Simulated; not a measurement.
The reference is a 16-atom supercell of SiC (space group P6_3mc, No. 186; a = 3.078 Å, c = 10.076 Å) at its relaxed geometry.

Level of theory: r2SCAN, without spin-orbit coupling.

Base values:

The mean distance from the defect site to its nearest host atoms is 1.88 Å and the pressure is 0.0 GPa.

The change: one Si atom is replaced by C, atoms relaxed at fixed cell, starting from a slightly rattled geometry.

**Question.** What happens to the largest displacement of a host atom from its site in the perfect cell?

**Answer.** The largest displacement of a host atom from its site in the perfect cell amounts to 0.20 Å.

**Question.** How do the distances from the substituted atom to its four nearest neighbours change?

**Answer.** All four shorten, but unequally: from about 1.88 Å to 1.63, 1.67, 1.84 and 1.85 Å. The two long ones lead to periodic images of the same C atom, which is shared between neighbouring defects.

**Question.** What does the calculation give for the pressure after the change?

**Answer.** The pressure goes from zero to -11.6 GPa.

The cell is small, with the defect repeated every 3.08 Å along one direction, so the values are those of an ordered compound at a high defect concentration; dilute-limit values will differ. Starting moments died away, wholly or in part, for C on a Si site (antisite); another magnetic solution may exist. The defect cell is spin-polarised and ends with 0.0 μB.
